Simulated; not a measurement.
Start of a relaxation of (GaSb)12/(InAs)2 zinc blende (110) superlattice on GaSb (the substrate's cell is 0.3 % off cubic on its mesh, so the two in-plane strains differ):

```
CELL_PARAMETERS angstrom
      4.39963     0.00000     0.00000
      0.00000     6.20110     0.00000
      0.00000     0.00000    30.76134
ATOMIC_POSITIONS crystal
  Ga 0.00000 0.00000 0.00000
  Sb 0.50000 0.25000 0.00000
  Ga 0.50000 0.50000 0.07151
  Sb 0.00000 0.75000 0.07151
  Ga 0.00000 0.00000 0.14302
  Sb 0.50000 0.25000 0.14302
  Ga 0.50000 0.50000 0.21454
  Sb 0.00000 0.75000 0.21454
  Ga 0.00000 0.00000 0.28605
  Sb 0.50000 0.25000 0.28605
  Ga 0.50000 0.50000 0.35756
  Sb 0.00000 0.75000 0.35756
  Ga 0.00000 0.00000 0.42907
  Sb 0.50000 0.25000 0.42907
  Ga 0.50000 0.50000 0.50059
  Sb 0.00000 0.75000 0.50059
  Ga 0.00000 0.00000 0.57210
  Sb 0.50000 0.25000 0.57210
  Ga 0.50000 0.50000 0.64361
  Sb 0.00000 0.75000 0.64361
  Ga 0.00000 0.00000 0.71512
  Sb 0.50000 0.25000 0.71512
  Ga 0.50000 0.50000 0.78664
  Sb 0.00000 0.75000 0.78664
  In 0.00000 0.00000 0.85786
  As 0.50000 0.25000 0.85786
  In 0.50000 0.50000 0.92878
  As 0.00000 0.75000 0.92878
```

Method: PBE (plane waves to 420 eV, PAW). No spin–orbit coupling. Its k-point mesh 7×5×1, Fermi–Dirac width 0.01 eV.

Held fixed: cell quantities a, b, angles; free forces relaxed under 0.02 eV/Å.

### Question
What does it relax into, and how much energy is released?

### Answer
The energy falls by 0.370 eV, and the end has space group Pmn2_1, which the start had and the run cannot lower.

```
CELL_PARAMETERS angstrom
      4.39963     0.00000     0.00000
      0.00000     6.20110     0.00000
      0.00000     0.00000    30.75246
ATOMIC_POSITIONS crystal
  Ga 0.00000 0.99600 0.99915
  Sb 0.50000 0.24539 0.00054
  Ga 0.50000 0.49441 0.07184
  Sb 0.00000 0.74467 0.07085
  Ga 0.00000 0.99454 0.14251
  Sb 0.50000 0.24472 0.14323
  Ga 0.50000 0.49471 0.21465
  Sb 0.00000 0.74497 0.21423
  Ga 0.00000 0.99452 0.28584
  Sb 0.50000 0.24483 0.28613
  Ga 0.50000 0.49454 0.35765
  Sb 0.00000 0.74486 0.35743
  Ga 0.00000 0.99454 0.42898
  Sb 0.50000 0.24486 0.42920
  Ga 0.50000 0.49452 0.50080
  Sb 0.00000 0.74483 0.50051
  Ga 0.00000 0.99471 0.57199
  Sb 0.50000 0.24497 0.57241
  Ga 0.50000 0.49454 0.64412
  Sb 0.00000 0.74472 0.64341
  Ga 0.00000 0.99441 0.71479
  Sb 0.50000 0.24467 0.71579
  Ga 0.50000 0.49600 0.78749
  Sb 0.00000 0.74539 0.78610
  In 0.00000 0.03146 0.85945
  As 0.50000 0.28038 0.85604
  In 0.50000 0.53146 0.92719
  As 0.00000 0.78038 0.93060
```
